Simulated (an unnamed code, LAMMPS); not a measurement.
Σ221 (11 10 0) [001] symmetric tilt, annealed from start 1, in Si (diamond structure). Cell 81.32 × 16.41 × 26.00 Å, Si1680, 1680 atoms. Prepared with modified Tersoff potential of Kumagai et al. (Si.tersoff.mod) run with LAMMPS: 40 ps at 1250 K, cooling over 40 ps and minimisation with the cell free along the normal, at the potential's lattice parameter; then scaled to the PBE one. 

Basis: localised support functions (accuracy medium) on a full density matrix. k-points: zone centre alone; occupations: Fermi-Dirac, 0.020 eV; spin polarisation not allowed. No spin-orbit coupling.

Question: Predict the energy, gap and bonding from PBE, support functions at accuracy medium on the grid of 420 eV (unnamed code).

Answer: 
energy over the perfect crystal(s), per atom: 60 meV/atom
boundary energy (mean of two; the reference samples k-space alike but not identically): 0.60 J/m²
electronic character of the cell: no gap resolved at this smearing
coordination (neighbours within 2.829 Å): 1.1 % 3-fold, 98.5 % 4-fold, 0.5 % 5-fold
Si-Si bonds, mean ± spread: 2.373 ± 0.036 Å
bond angles, mean ± spread: 109.4° ± 6.5°
pressure: -0.07 GPa
